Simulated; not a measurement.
A periodic model of amorphous C$_{60}$N$_{6}$:

```
C10N
1.0
    8.49724     0.00000     0.00000
    0.00000     8.49724     0.00000
    0.00000     0.00000     8.49724
C N
60 6
Direct
  0.64823   0.74196   0.07353
  0.19396   0.78949   0.94148
  0.42886   0.59722   0.31038
  0.83148   0.52172   0.06404
  0.86724   0.73039   0.51536
  0.67640   0.58741   0.01648
  0.73773   0.53140   0.34470
  0.58809   0.59779   0.38770
  0.02866   0.52616   0.42469
  0.14257   0.22936   0.72360
  0.91631   0.40539   0.96253
  0.86958   0.59048   0.42335
  0.85098   0.25272   0.00111
  0.00878   0.97961   0.79561
  0.03848   0.50579   0.92567
  0.84281   0.16067   0.44882
  0.91895   0.79754   0.00876
  0.76815   0.85167   0.04168
  0.80262   0.11835   0.92601
  0.96882   0.63334   0.05651
  0.41231   0.09576   0.88298
  0.60743   0.11691   0.58152
  0.76949   0.12464   0.59708
  0.10688   0.63959   0.17037
  0.57812   0.89075   0.80076
  0.14559   0.06681   0.75880
  0.27451   0.18475   0.31067
  0.05336   0.30286   0.60224
  0.03780   0.86547   0.91587
  0.12101   0.17362   0.36271
  0.80794   0.28014   0.17734
  0.69903   0.01771   0.02526
  0.00501   0.20887   0.46203
  0.72165   0.88652   0.72340
  0.14130   0.58081   0.32645
  0.59063   0.68552   0.53965
  0.42314   0.11132   0.37162
  0.31098   0.60985   0.57626
  0.29177   0.00725   0.80776
  0.23728   0.31721   0.82434
  0.45188   0.78860   0.76637
  0.42638   0.50254   0.02618
  0.36985   0.34500   0.06219
  0.22863   0.69594   0.08492
  0.39187   0.64003   0.13129
  0.19487   0.54398   0.67020
  0.72897   0.77074   0.59658
  0.30772   0.84280   0.84015
  0.00736   0.81981   0.50938
  0.45098   0.69181   0.63109
  0.51314   0.01764   0.25580
  0.30859   0.28276   0.18913
  0.19075   0.48758   0.83853
  0.77740   0.15758   0.28751
  0.35559   0.24936   0.91936
  0.07861   0.46015   0.57519
  0.49556   0.77956   0.11959
  0.29772   0.59605   0.40301
  0.83555   0.03259   0.75648
  0.66371   0.06099   0.20193
  0.55226   0.00930   0.91472
  0.78864   0.43499   0.20906
  0.12357   0.88846   0.48233
  0.49555   0.16082   0.50029
  0.57314   0.48453   0.96596
  0.42898   0.90113   0.19095
```

Methods: PBE-D3(BJ), scalar-relativistic without spin-orbit coupling; r2SCAN, scalar-relativistic without spin-orbit coupling. Neutral PBE cell, which sets geometry, pressure and energy: sampling: a 2×2×2 Γ-centred mesh; Fermi-Dirac width 0.05 eV; no spin polarisation.

Preparation: random packing, a CHGNet melt and quench, and a DFT relaxation. N atoms were pushed apart under 1.9 Å during the dynamics, to hinder bonds among them. The hot cell started wider than the set density and was brought back towards it in steps. It is the lowest in DFT energy of 2 quenches. It is a model cell: composition and starting density were chosen by hand, and all elements were melted together. The geometry includes D3(BJ) dispersion. A short ab initio anneal came between quench and relaxation. Its density started from a set value of 2.76 and ended at 2.18 g/cm³. The quench (nominally 790 K/ps over its main leg) was far faster than any real one, so the model tends to hold more defects than a real film. A cell of this size samples the disorder only roughly. The volume was free in the relaxation, at fixed shape.

Question: Give the pressure, the energy against reference phases and the spacing of the highest filled and lowest empty levels.

Answer: 
```json
{
  "Pressure on a 2×2×2 Γ-centred mesh": "0.01 GPa",
  "Largest force and stress component on that mesh (the relaxation ran on one k-point at (1/4, 1/4, 1/4))": "0.22 eV/Å and 6.5 GPa",
  "Energy relative to graphite + N2 gas (lowest mix at this level among the phases computed, not always the ambient ones)": "663 meV/atom",
  "Level gap on a 2×2×2 Γ-centred mesh (PBE)": "0.11 eV",
  "Level gap at the zone centre (PBE)": "0.26 eV",
  "Level spacing at the Fermi energy at the zone centre (r2SCAN, a state with unpaired spins)": "0.38 eV",
  "Distance between the nearest levels spread over more than a fifth of the atoms or a third of the atoms of their main element (six at least) (PBE, zone centre)": "0.42 eV"
}
```

Question: At PBE and the zone centre, how localised are the states just below and above the Fermi level (participation number: the atoms over which a state spreads)?

Answer: The highest filled state is spread over 9.2 atoms' worth, largest on C37, with weights by element (charge in smoothed Voronoi cells) C 0.95, N 0.05. The lowest empty state is spread over 15.4 atoms' worth, largest on C52, with weights by element (charge in smoothed Voronoi cells) C 0.88, N 0.12.

At PBE the levels at the filled edge of the gap are localised (band-tail or defect states). So small a spacing is near the smearing width and the bands' dispersion over the mesh, so it is a value of this cell and mesh.

Neighbours within C-C 1.78 Å, C-N 1.72 Å, N-N 1.70 Å count as bonded. Two cations that share two anions don't count as bonded, nor two that share one unless they lie closer than C-C 1.63 Å.

A PBE run started with 1 μB on atoms that lack a bond or may hold spare charge lost its moments; other starts weren't tried.
